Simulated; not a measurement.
System: Cu vacancy in chalcopyrite CuInS2 (charge state -1). The step: a nearby Cu atom hops onto the vacant site; the atom moves 3.93 Å along (-0.50, 0.00, 0.25) of the unit cell; the moving atom starts with neighbours S at 2.30, S at 2.33, S at 2.34, S at 2.35 Å and ends with S at 2.30, S at 2.33, S at 2.34, S at 2.35 Å. A PBE band (plane-wave PAW, one k-point at (0.250, 0.250, 0.250), 64 host sites, 84 SCF runs with any check of the saddle's order, static, no finite-size correction) gives a forward barrier of 1.17 eV. The program found a first-order saddle point. The charge state is imposed; whether it is stable for some Fermi level was not computed. Forms of the defect that were not tried may lie lower.

Single points at the band's start and saddle point can refine it. Rough cost of one point, in units of the band's mean SCF on the same machine:

```tsv
Level	Cost of one point
PBE, a 2×2×2 k-point mesh shifted by half a step	about 3
r2SCAN at 500 eV, one k-point at (0.250, 0.250, 0.250)	about 2
```

**Question.** Which of these move the barrier by more than 0.1 eV, and how far does each move it?

**Answer.** Not one does. PBE, a 2×2×2 k-point mesh shifted by half a step: -0.04 eV; r2SCAN at 500 eV, one k-point at (0.250, 0.250, 0.250): -0.01 eV. Each functional is compared with PBE at the same k-points.

The program is a first-principles code.
